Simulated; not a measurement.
The parent structure is PbSe in the rock salt structure (space group Fm-3m, No. 225; a = 6.218 Å). Axes: x, y, z lie along the cube axes.

Structures relaxed with plane-wave PAW DFT at the PBE level (unnamed code 420 eV), no SOC.

Base:

Simulated powder pattern, Cu Kα1, λ = 1.54056 Å (kinematic, ideal powder, no thermal factors, no anomalous dispersion; the 10 strongest lines at most, above 2 %, up to 2θ = 90°):

| 2θ (°) | I/Imax (%) | hkl |
|---|---|---|
| 24.78 | 36 | (111) |
| 28.69 | 100 | (200) |
| 41.02 | 77 | (220) |
| 48.52 | 19 | (311) |
| 50.83 | 28 | (222) |
| 59.41 | 13 | (400) |
| 65.37 | 8.3 | (331) |
| 67.29 | 37 | (420) |
| 74.73 | 27 | (422) |
| 88.98 | 9.2 | (440) |

After one change:

Simulated powder pattern, Cu Kα1, λ = 1.54056 Å (kinematic, ideal powder, no thermal factors, no anomalous dispersion; the 10 strongest lines at most, above 2 %, up to 2θ = 90°):

```tsv
2θ (°)	I/Imax (%)
25.04	52
28.69	100
29.60	46
41.02	39
41.69	74
48.67	19
51.39	41
67.29	18
67.77	18
75.19	27
```

Problem. Which change produced these results?
A) uniaxial strain ε_zz = +1.50 %
B) uniaxial strain ε_zz = −3.00 %
C) uniaxial strain ε_zz = +0.50 %
D) uniaxial strain ε_zz = +3.00 %

Solution. B, uniaxial strain ε_zz = −3.00 %. Its volume per atom is 29.15 Å³ against 30.05 Å³, and its space group is I4/mmm (No. 139).

Whether these cells are dynamically stable was not tested.
